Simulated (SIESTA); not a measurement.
A self-consistent single point of a (001) slab of SrO (cut from a parent of space group no. 225; 8 atoms in the cell) with SIESTA.

Level of theory: SIESTA 5.4.2 with GGA PBEsol, numerical atomic orbitals TZP, PseudoDojo PBEsol standard norm-conserving potentials (rewritten from UPF to PSML).

The change in words: vacuum of 4 angstrom (first run: 14 Å). Reference geometry:
```
CELL_PARAMETERS angstrom
      3.63043     0.00000     0.00000
     -3.63043     3.63043     0.00000
      0.00000     0.00000    21.70131
ATOMIC_POSITIONS crystal
  O  0.00000 0.50000 0.44085
  O  0.00000 0.00000 0.32256
  O  0.00000 0.50000 0.67744
  O  0.00000 0.00000 0.55915
  Sr 0.00000 0.00000 0.44085
  Sr 0.00000 0.50000 0.32256
  Sr 0.00000 0.00000 0.67744
  Sr 0.00000 0.50000 0.55915
```

Reference input (self-consistent single point, DFT, GGA PBEsol, numerical atomic orbitals TZP, PseudoDojo PBEsol standard norm-conserving potentials (rewritten from UPF to PSML)): XC.functional = GGA; XC.authors = PBEsol; potentials = PseudoDojo PBEsol standard; PAO.BasisSize = TZP; PAO.EnergyShift = 0.01 Ry; MeshCutoff = 350 Ry; kgrid.MonkhorstPack = 4 4 1; OccupationFunction = FD; ElectronicTemperature = 0.05 eV; MaxSCFIterations = 150; SCF.Mixer.Method = Broyden; SCF.Mixer.Weight = 0.2. This run's input differs from it in these lines:

```diff
@@ -14,3 +14,3 @@
     -3.630428000    3.630428000    0.000000000
-     0.000000000    0.000000000   21.701311000
+     0.000000000    0.000000000   11.701318000
 %endblock LatticeVectors
@@ -18,10 +18,10 @@
 %block AtomicCoordinatesAndAtomicSpecies
-    -3.430257318    3.430257318   18.079217250  1
-     0.000000000    0.000000000   13.228076405  1
-    -3.430257318    3.430257318   27.781457931  1
-     0.000000000    0.000000000   22.930481124  1
-     0.000000000    0.000000000   18.079217250  2
-    -3.430257318    3.430257318   13.228076405  2
-     0.000000000    0.000000000   27.781457931  2
-    -3.430257318    3.430257318   22.930481124  2
+     3.430257318    3.430257318    8.630602248  1
+     0.000000000    0.000000000    3.779454090  1
+     3.430257318    3.430257318   18.332832228  1
+     0.000000000    0.000000000   13.481860968  1
+     0.000000000    0.000000000    8.630602248  2
+     3.430257318    3.430257318    3.779454090  2
+     0.000000000    0.000000000   18.332832228  2
+     3.430257318    3.430257318   13.481860968  2
 %endblock AtomicCoordinatesAndAtomicSpecies
```

Output, abridged:

```
        iscf     Eharris(eV)        E_KS(eV)     FreeEng(eV)     dDmax    Ef(eV) dHmax(eV)
   scf:    1    -5459.688136    -5505.933749    -5505.933749  4.271411 -6.347581 12.533949
   scf:    2    -5524.934164    -5517.074549    -5517.074549  1.851832 -6.162275  5.115891
   scf:    3    -5519.477322    -5519.240380    -5519.240380  1.627487 -5.787518  0.794488
   scf:    4    -5519.297446    -5519.307392    -5519.307392  0.249519 -5.877420  0.532393
   scf:    5    -5519.337512    -5519.334079    -5519.334079  0.189058 -5.794658  0.301608
   [... 3 lines left out ...]
   scf:    9    -5519.348429    -5519.348426    -5519.348426  0.001649 -5.759730  0.001727
   scf:   10    -5519.348428    -5519.348427    -5519.348427  0.000545 -5.758937  0.000731
   scf:   11    -5519.348427    -5519.348427    -5519.348427  0.000204 -5.758696  0.000466
   scf:   12    -5519.348427    -5519.348427    -5519.348427  0.000097 -5.758566  0.000381
SCF Convergence by DM+H criterion
max |DM_out - DM_in|         :     0.0000970646
max |H_out - H_in|      (eV) :     0.0003806886
SCF cycle converged after 12 iterations

Using DM_out to compute the final energy and forces

siesta: E_KS(eV) =            -5519.3484

siesta: E_KS - E_eggbox =     -5519.3484

siesta: Atomic forces (eV/Ang):
     1   -0.000000   -0.000000   -0.042197
     2    0.000000    0.000000    0.059472
     3    0.000000    0.000000   -0.059272
     4    0.000000    0.000000    0.042004
     5    0.000000    0.000000    0.021387
     6   -0.000000   -0.000000   -1.103885
     7    0.000000   -0.000000    1.104318
     8   -0.000000   -0.000000   -0.021777
   Tot    0.000000    0.000000    0.000052
   Max    1.104318
   Res    0.319479    sqrt( Sum f_i^2 / 3N )
   Max    1.104318    constrained

   [... lines left out ...]
siesta: FreeEng =     -5519.348427
   [... lines left out ...]
siesta:    -0.010352   -0.000140   -0.000000
siesta:    -0.000140   -0.010364   -0.000000
siesta:     0.000000    0.000000   -0.006849

siesta: Cell volume =        154.223459 Ang**3

siesta: Pressure (static):
siesta:                Solid            Molecule  Units
siesta:           0.00010008         -0.00009056  Ry/Bohr**3
siesta:           0.00918858         -0.00831517  eV/Ang**3
siesta:          14.72172244        -13.32237122  kBar
```

The run converged in 12 iterations. Against the reference run the free energy falls by 70.7 meV/atom, the largest force goes from 0.511 to 1.104 eV/Å and the gap on the mesh goes from 2.486 to 2.061 eV.

The starting cell has typed, rounded lattice constants, without a prior relaxation at this level. The slab is cut from that crystal, and its faces are unrelaxed. Its lattice was rescaled by up to half a per cent. Spin polarisation is off, though cut faces can carry moments; a gap of a slab can lie between surface states. Values carry the incompleteness of an atom-centred basis. The basis of the alkali or alkaline-earth atoms may lack their empty d shell, which can raise the gap. Forces in this geometry exceed 1 eV/Å.

Cost on one core of a shared machine: roughly 90 s.
